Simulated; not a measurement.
The reference is Mg in the diamond structure (space group Fd-3m, No. 227; a = 6.871 Å; a hypothetical phase, not in the database extracts checked). Axes: x, y, z lie along the cube axes.

(Cell as relaxed with PBE.)

Levels (PAW): PBE (420 eV, no SOC); PBEsol (420 eV, no spin-orbit coupling).

Each level relaxes its own structure.

| base | PBE | PBEsol |
|---|---|---|
| volume per atom | 40.55 Å³ | 39.01 Å³ |
| lattice parameter a | 6.871 Å | 6.783 Å |
| band gap | zero | zero |

One thing is altered: a free-standing slab of 4 layers (8 atoms, 2 a layer) is cut normal to [110], with 15 Å of vacuum and the in-plane cell held at bulk.

```csv
quantity,PBE,PBEsol
excess energy per area of both faces (slab less bulk energy over the cell's area: twice a surface energy) (uncertain by up to 0.04 J/m²),0.28 J/m²,(withheld)
shortest interatomic distance,2.575 Å,(withheld)
band gap,zero,(withheld)
```

**Question.** Given the PBE results, estimate those of PBEsol.

**Answer.** 
- excess energy per area of both faces (slab less bulk energy over the cell's area: twice a surface energy) (uncertain by up to 0.04 J/m²), PBEsol: 0.35 J/m²
- shortest interatomic distance, PBEsol: 2.529 Å
- band gap, PBEsol: zero

PBE's excess energy per area of both faces lies 0.063 J/m² below PBEsol's; PBE's shortest interatomic distance lies 0.046 Å above PBEsol's (1.8 %); the two agree on the band gap. Neither level is exact; PBEsol is the comparison here, not a measurement.

The excess energy carries the mismatch between the slab's and the bulk's meshes. No phonon test of stability was made.
